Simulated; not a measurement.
# CaTiO3, pressure series

Base system: CaTiO3 in the cubic perovskite structure (space group Pm-3m, No. 221; a = 3.8522 Å; a model cell).

Cell and atoms are relaxed at each pressure.

Method: r2SCAN (PAW; 500 eV plane waves; no SOC).

```tsv
variant	band gap	shortest interatomic distance
base	2.33 eV	1.926 Å
pressure −2 GPa	2.30 eV	1.933 Å
pressure −1 GPa	2.31 eV	1.929 Å
pressure 3 GPa	2.36 eV	1.916 Å
pressure 7 GPa	2.40 eV	1.905 Å
pressure 15 GPa	2.46 eV	1.884 Å
pressure 30 GPa	2.56 eV	1.851 Å
pressure 50 GPa	2.65 eV	1.816 Å
pressure 75 GPa	2.73 eV	1.781 Å
pressure 100 GPa	2.78 eV	1.753 Å
```

Load acts through the strain it causes; cell and atoms are relaxed under it. Whether these cells are dynamically stable was not tested. No other phases were tried under pressure. The final runs are not spin-polarised. Many cubic perovskites are stable only at high temperature; tilts and polar distortions were not tested.
